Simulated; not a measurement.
A 72-atom cell of Al on the Si site in alpha quartz, charge −1, off equilibrium (a step of a relaxation). Method: PBE, PAW (plane waves to 420 eV). 2×2×2 Γ-centred k-points, no spin polarisation. The relaxation began from host sites, with small random moves.

```
72
Lattice="10.042 0.000 0.000 -5.021 8.697 0.000 0.000 0.000 11.019" Properties=species:S:1:pos:R:3 pbc="T T T"
Al    -1.165     2.025     1.848
Si     2.407     0.060     3.646
Si     1.372     2.284     0.026
O     -1.166     3.215     3.137
O      0.423     1.755     1.183
O      1.458     1.163     4.362
O      0.822     3.716     4.867
O      3.361     0.725     2.508
O      2.870     2.597     0.621
Si    -1.184     2.042     7.346
Si     2.431     0.021     9.172
Si     1.306     2.311     5.504
O     -1.064     3.207     8.477
O      0.255     1.777     6.639
O      1.517     1.159     9.851
O      0.862     3.657    10.307
O      3.391     0.685     8.030
O      2.754     2.548     6.212
Si    -3.723     6.463     1.842
Si    -0.172     4.324     3.695
Si    -1.201     6.606     0.001
O     -3.566     7.630     2.962
O     -2.296     6.182     1.120
O     -1.043     5.527     4.380
O     -1.678     8.062     4.797
O      0.795     4.968     2.535
O      0.234     6.850     0.718
Si    -3.715     6.450     7.347
Si    -0.125     4.315     9.209
Si    -1.195     6.678     5.499
O     -3.569     7.618     8.468
O     -2.284     6.191     6.621
O     -1.092     5.422     9.906
O     -1.643     7.984    10.276
O      0.778     5.039     8.055
O      0.231     6.938     6.246
Si     3.880     2.097     1.790
Si     7.380    -0.056     3.660
Si     6.394     2.307    -0.026
O      3.985     3.247     2.950
O      5.331     1.811     1.124
O      6.434     1.071     4.388
O      5.882     3.653     4.793
O      8.324     0.515     2.518
O      7.842     2.595     0.557
Si     3.832     2.089     7.337
Si     7.388     0.011     9.193
Si     6.354     2.259     5.488
O      3.930     3.271     8.454
O      5.279     1.842     6.643
O      6.417     1.141     9.825
O      5.809     3.677    10.306
O      8.363     0.663     8.054
O      7.788     2.514     6.214
Si     1.279     6.370     1.879
Si     4.922     4.351     3.678
Si     3.786     6.638     0.029
O      1.352     7.496     3.049
O      2.729     6.139     1.161
O      3.955     5.428     4.424
O      3.249     7.962     4.864
O      5.849     5.094     2.574
O      5.235     6.906     0.713
Si     1.292     6.411     7.363
Si     4.876     4.374     9.189
Si     3.793     6.602     5.538
O      1.436     7.569     8.497
O      2.739     6.106     6.682
O      3.922     5.493     9.889
O      3.287     8.016    10.343
O      5.829     5.075     8.057
O      5.234     6.912     6.232
```

Q: Which atoms (counted from 1) feel the largest forces, and how much energy is released by the end of this relaxation?

A: 
```tsv
atom	Fx	Fy	Fz	size (eV/Å)
O4	0.23	0.01	-0.16	0.28
Si20	-0.07	-0.08	0.23	0.25
Si12	0.07	-0.10	0.21	0.25
```
Relaxation lowers the energy by 0.026 eV.
